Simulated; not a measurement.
Step by step: energy of the reaction between neutral defects in SiO2 (rutile, P4₂/mnm)

Subject: the energy of the reaction between neutral defects in SiO2 (rutile, P4₂/mnm). Reaction: cell B + Ga (Cmce) → cell A + Al (fcc). The sign is products less reactants.

A: a supercell of 72 sites of SiO2 (rutile, P4₂/mnm) with Ga on a Si site (6 O at 1.91–1.94 Å); partly filled levels (the hole that the acceptor leaves) with PBE; an odd number of electrons; spin state with PBE: no moments.

B: a supercell of 72 sites of SiO2 (rutile, P4₂/mnm) with Al on a Si site (6 O at 1.85–1.90 Å); partly filled levels (the hole that the acceptor leaves) with PBE; an odd number of electrons; spin state with PBE: no moments.

Al and Ga have one valence electron fewer than Si, so each neutral defect holds one hole. Without moments, the hole is shared equally between both spins. Semilocal functionals tend to spread such holes too far; a hole localized on one oxygen would carry an unpaired spin, and that state isn't treated here.

The program with PAW potentials; structures come from PBE relaxations, nuclei static, no net charge. The program runs with its default PAW set. Other levels take these structures. The lattices are those relaxed with PBE, so at other levels the solids can be strained, which adds to the spread. Larger cells are relaxed from a start prepared with the learned potential CHGNet, on a coarser mesh till forces fall under 0.03 eV/Å, which some starts already meet. A dispersion term (D3(BJ), or D4 for r2SCAN) was computed beside these levels and is taken off wherever the name lacks it.

Total energies of the cells in eV, at zero smearing width. They compare only within one column; the weights balance every element.

```tsv
cell	atoms	weight	r2SCAN	LDA
A: SiO2:Ga_Si	72	+1	-45858.31800	-44437.89159
B: SiO2:Al_Si	72	−1	-42612.03429	-41247.24853
Al (fcc)	1	+1	-540.40590	-512.87146
Ga (Cmce)	4	−1/4	-15161.02595	-14827.78246
```

r2SCAN: (-45858.31800) − (-42612.03429) + (-540.40590) − 1/4 × (-15161.02595) = 3.567 eV.

LDA: (-44437.89159) − (-41247.24853) + (-512.87146) − 1/4 × (-14827.78246) = 3.431 eV.

What follows from the r2SCAN value: Per mole of the reaction as written, 3.567 eV × 96.485 = 344.2 kJ.
